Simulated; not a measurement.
**ZnSiP2: band gap against strain**

ZnSiP2 (chalcopyrite, I-42d, 18.707 Å³/atom at rest, c along z) under an equal strain ε along all three axes. PBEsol in a plane-wave DFT program (PAW, default set), 420 eV, 9×9×9 Γ-centred mesh, Fermi-Dirac smearing 0.05 eV; ions are relaxed within the symmetry of each cell. Gaps are the smallest over the k-mesh and a band path, without spin-orbit coupling; in all rows the valence edge lies at Γ and the conduction edge at Γ.

Here s stands for strain and Eg for gap.

| strain (%) | gap (eV) |
|---|---|
| -3.00 | ? |
| -2.25 | 0.989 |
| -1.50 | 1.048 |
| -0.75 | 1.106 |
| 0.00 | 1.161 |

Fit Eg of the 4 rows that show it with a straight line. Means: s -1.1250, Eg 1.0760. About the means, the sum of products is 0.21525 and the sum of squares of s is 2.8125; the slope is their ratio. Least squares gives Eg = 1.1621 + 0.07653·s. Residuals (row less fit): -0.0009, 0.0007, 0.0013, -0.0011; standard error 0.0014 (degrees of freedom: 2). Over these rows the gap moves by 7.7 ± 0.09 eV per unit strain, or 2.6 eV per unit of ln V.

Problem. Predict the withheld Eg at s = -3.00 from the fit, and compare with the calculation.

Solution. Eg = 1.1621 + 0.07653 × (-3.00) = 0.9325 eV. The calculation gives 0.927 eV, 0.0055 eV below the prediction (2.4 % of the range of Eg in the table). The row lies outside the fitted rows, so this is an extrapolation. From the scatter of the fitted rows alone, a prediction at this place has a standard error of 0.0023 eV, so the miss is 2.4 times that.

One order more, fitted to all 5 runs of the series, follows each within 0.001, so the miss is the next term of a smooth law. Other structures, which can take over under pressure, weren't tried. Rows are the converged runs of the series near zero and its far end; series whose fitted rows scatter by over a few per cent of the range, as at a crossing or softening among them, aren't shown in this form. Most that stay on the fit to the last digits aren't either.
